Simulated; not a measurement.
**Band gap of CdSnAs₂ (P-4m2, No. 115; start mp-1226725) at several levels of theory**

No measured value is used here.

```tsv
level (code)	value (eV)
LDA	0.00
PBEsol+SOC	0.00
r²SCAN+SOC	0.01 (indirect)
```

Computed values are for a static lattice. Spin–orbit coupling is included only where a level's name says +SOC; with heavier elements it mostly lowers gaps and can invert bands. A gap of zero means that the bands touch or overlap; how far they overlap is not shown.  Values are at the PBEsol cell. Band edges are read only at the k-points of the self-consistent mesh, so the tiny r²SCAN+SOC gap may close between them and can't be told from zero. Cutoffs differ between the levels. The program's density-functional and Hartree–Fock values are scalar-relativistic unless marked +SOC, with PAW data made under PBE.

The start is a Materials Project structure whose atoms are ordered otherwise than in the compound's known chalcopyrite phase, so these gaps don't describe that phase.

The program is an electronic-structure code.
